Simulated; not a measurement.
Cell and atoms of amorphous Ge$_{12}$Sb$_{12}$Te$_{30}$: The frame is taken from the quench, at a set temperature of 495 K (mean kinetic temperature of the ramp that ends there 526 K), run with the CHGNet potential and a short-range wall. The volume is set by the preparation, not predicted. It is a model cell: composition and starting density were chosen by hand, and all elements were melted together. Levels lie close to the Fermi energy in this frame, and no moments were tried. The stretch lasted under a few ps.

```xyz
54
Lattice="11.9379 0.0000 0.0000 0.0000 11.9379 0.0000 0.0000 0.0000 11.9379" Properties=species:S:1:pos:R:3 pbc="T T T"
Ge     3.8307     4.1561     9.3320
Ge     1.7910     9.5140     8.5254
Ge    11.9094     4.1219     5.7243
Ge    11.2327     1.5553    11.7174
Ge     9.8143     0.2449     9.2252
Ge     9.7548     5.7882     8.4362
Ge     7.0419     8.9503     9.0362
Ge     6.9469     7.5918     3.9349
Ge     2.4715     9.9497     3.4378
Ge     1.5382     6.2670    10.7976
Ge     8.3747    11.7245     2.8485
Ge     5.5741    11.6501     2.4790
Sb     7.0872     5.4510     2.1544
Sb     1.2717     0.7658     7.7258
Sb     0.8743     6.6437     3.2994
Sb     3.9805     4.7370     3.5044
Sb     3.6664     9.7461     0.0452
Sb     2.9683     0.7583    11.2350
Sb     8.5093     7.5985     0.3100
Sb     5.9353     3.1030     5.1092
Sb     8.6549     2.3558     6.0488
Sb     9.8204     3.9098    11.7621
Sb    10.6619     8.4109     7.0491
Sb     6.8840     1.3994    10.5095
Te     5.9019     7.8060     6.6360
Te     2.3987     3.4894     7.0155
Te    10.8162     0.9648     2.1948
Te     8.7327    11.0790    11.3078
Te     3.4352    11.1422     6.8755
Te     3.9607     7.5091    10.1546
Te     0.9967     9.6065     1.3178
Te     7.1301     5.0912    11.1011
Te     0.3935    11.0863    10.2090
Te    10.3271     8.2001     9.9163
Te     4.9647     2.1697     0.4825
Te     0.5899    10.2929     5.3967
Te     9.7232     3.1227     8.8859
Te     6.5363     5.0402     7.1813
Te    11.2285     6.1052     0.8737
Te     3.1516     5.7659     0.9509
Te     5.8858     2.0430     7.9703
Te    11.0914     1.4123     5.2599
Te     8.0033     2.7468     2.8554
Te     8.4967    10.3805     7.2378
Te     9.6755     5.9660     5.2878
Te     3.0177     0.9690     3.0412
Te     5.0990    10.5982     9.5320
Te     3.5872     7.3552     4.3737
Te     6.5494    11.6655     5.0167
Te     1.4842     3.2378    10.6133
Te     1.4414     6.9106     7.9703
Te     9.2727     9.1486     3.2698
Te     1.2107     3.7732     3.2682
Te     5.9375     8.8972     1.6921
```

Level of theory: PBE-D3(BJ), scalar-relativistic without spin-orbit coupling, PAW (unnamed code default set, large-core Te) (plane waves to 420 eV). Sampling: one k-point at (1/4, 1/4, 1/4); Fermi-Dirac width 0.05 eV; no spin polarisation. One k-point is coarse where levels lie close to the Fermi energy, as here: forces can move by some tenths of an eV/Å on a denser mesh.

Question: What static pressure (without the ions' kinetic part) does the frame have on this sampling and cutoff?

Answer: 0.51 GPa

Question: What forces act on the atoms?

Answer: 
```
atom     Fx     Fy     Fz
----  -----  -----  -----
Ge1    0.27   0.05  -0.43
Ge2    0.80  -0.52  -0.20
Ge3   -0.22  -0.22   0.15
Ge4    0.26  -0.25  -0.81
Ge5    0.50  -0.30  -0.72
Ge6   -0.26   0.31  -0.32
Ge7    1.02  -0.74  -0.03
Ge8    0.65   0.30   0.35
Ge9    0.39   0.66   0.33
Ge10  -0.65  -0.18  -0.50
Ge11  -0.43  -0.46  -0.45
Ge12  -0.19   0.47  -0.26
Sb13  -0.33  -0.21  -0.21
Sb14  -0.31   0.95   0.11
Sb15  -0.22   0.43  -0.12
Sb16   0.38  -0.35  -0.20
Sb17  -0.21  -0.06   0.32
Sb18  -0.47  -0.19  -0.23
Sb19   0.24  -0.20   0.48
Sb20  -0.33  -0.47  -0.51
Sb21  -0.39   0.16   0.66
Sb22  -0.61  -0.23   0.09
Sb23   0.31  -0.16  -0.63
Sb24   0.51  -0.08   0.17
Te25   0.00   0.44   0.16
Te26   0.81  -0.17   0.14
Te27   0.59  -0.41   0.69
Te28  -0.46  -0.13   0.89
Te29   0.52  -0.28  -0.23
Te30  -0.06  -0.23  -0.27
Te31  -0.59  -0.60  -0.18
Te32   0.01   0.35  -0.05
Te33  -0.65   0.05   0.10
Te34   0.03  -0.48   0.31
Te35   0.68   0.45   0.54
Te36  -0.37  -0.23   0.09
Te37   0.28  -0.12  -0.38
Te38  -0.16   0.10   0.59
Te39  -0.56   0.42  -0.07
Te40   0.53   0.27   0.20
Te41  -0.50   0.13  -0.01
Te42   0.80  -0.07   0.42
Te43  -0.03   0.74  -0.02
Te44   0.01   0.49   0.05
Te45   0.07   0.06   0.03
Te46   0.22  -0.43   0.11
Te47  -0.18   1.62  -0.19
Te48  -0.16  -0.06   0.59
Te49  -0.21   0.13   0.19
Te50  -0.52  -0.05  -0.04
Te51  -0.58  -0.71  -0.75
Te52   0.26  -0.23  -0.01
Te53  -0.27   0.00   0.01
Te54  -0.20   0.26   0.02
```
(forces in eV/Å)
